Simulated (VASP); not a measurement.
# Li2Se: stress against strain

Li2Se (antifluorite, Fm-3m, 18.000 Å³/atom and stress up to 0.05 GPa in the relaxed cell, cube axes along x, y and z) under an equal strain ε along x and y, with z held. PBE in VASP (plane waves, PAW), 600 eV, 10×10×10 Γ-centred mesh, Gaussian smearing 0.05 eV; ions are relaxed, or left where forces stay under 0.02 eV/Å, within the symmetry of each cell. Stress is positive for a compressed cell.

Here s stands for strain and y for stress xx.

```csv
strain (%),stress xx (GPa)
-1.50,1.39
-1.00,0.93
-0.50,0.48
0.00,0.05
0.50,-0.37
1.50,-1.15
3.00,?
```

The 6 complete rows are fitted with a straight line, y against s. Means: s -0.16667, y 0.222. About the means, the sum of products is -4.9433 and the sum of squares of s is 5.8333; the slope is their ratio. Least squares gives y = 0.080 - 0.8474·s. Residuals (row less fit): 0.039, 0.003, -0.024, -0.030, -0.026, 0.041; standard error 0.037 (degrees of freedom: 4). The slope gives the elastic constants C11 + C12 = 85 ± 2 GPa (± standard error of the fit, which holds the terms cut off).

Question: Predict the withheld y at s = 3.00 from the fit, and compare with the calculation.

Answer: y = 0.080 - 0.8474 × 3.0 = -2.462 GPa. The calculation gives -2.22 GPa, 0.242 GPa above the prediction (6.7 % of the range of y in the table). The row lies outside the fitted rows, so this is an extrapolation. From the scatter of the fitted rows alone, a prediction at this place has a standard error of 0.062 GPa, so the miss is 3.9 times that.

A polynomial of degree 2 through the 11 other runs of the series gives -2.21 there, so most of the miss is curvature that the fit leaves out. Rows are the converged runs of the series near zero and its far end, less any whose ions stayed unrelaxed beside relaxed ones; series whose fitted rows scatter by over a few per cent of the range, as at a crossing or softening among them, aren't shown in this form. Most that stay on the fit to the last digits aren't either.
